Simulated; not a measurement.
Zn2SnO4 under a change: pressure 0.7 GPa

The parent structure is Zn2SnO4 in the spinel structure (space group Fd-3m, No. 227; a = 8.637 Å; a hypothetical normal spinel with all Sn on tetrahedral and all Zn on octahedral sites; real Zn2SnO4 is an inverse spinel, with Zn on the tetrahedral sites and Zn and Sn sharing the octahedral ones).

Modification: a hydrostatic pressure of 0.7 GPa.

Level of theory: PBEsol, PAW, cutoff 420 eV, no spin-orbit coupling. Settings: 6×6×6 k-points, 0.05 eV Fermi–Dirac smearing.

Volume per atom: 11.46 Å³ (base 11.50 Å³)
Lattice parameter a: 8.625 Å (base 8.637 Å)
Shortest interatomic distance: 1.980 Å (base 1.982 Å)
Band gap: 0.46 eV (base 0.44 eV)
Gap character: direct at Γ (base direct at Γ)
Width of the top valence band: 0.27 eV (base 0.27 eV)
Electron mass: 0.18 mₑ (at Γ) (base 0.17 mₑ (at Γ))
Valence-band top at Γ (three highest levels, from the VBM): 0.00, 0.00, -0.08 eV (base 0.00, 0.00, -0.08 eV)

Final structure:

```
CELL_PARAMETERS angstrom
      0.00000     4.31261     4.31261
      4.31261     0.00000     4.31261
      4.31261     4.31261     0.00000
ATOMIC_POSITIONS crystal
  Zn 0.62500 0.62500 0.62500
  Zn 0.12500 0.62500 0.62500
  Zn 0.62500 0.12500 0.62500
  Zn 0.62500 0.62500 0.12500
  Sn 0.25000 0.25000 0.25000
  Sn 0.00000 0.00000 0.00000
  O  0.86747 0.86747 0.86747
  O  0.39760 0.86747 0.86747
  O  0.86747 0.39760 0.86747
  O  0.86747 0.86747 0.39760
  O  0.38253 0.38253 0.38253
  O  0.85240 0.38253 0.38253
  O  0.38253 0.85240 0.38253
  O  0.38253 0.38253 0.85240
```

Cost of the whole job for the changed cell (relaxation, final SCF and bands): roughly 2.1 core-minutes.

Load acts through the strain it causes; cell and atoms are relaxed under it. Effective masses come from finite differences of ±0.01 Å⁻¹. Whether these cells are dynamically stable was not tested.
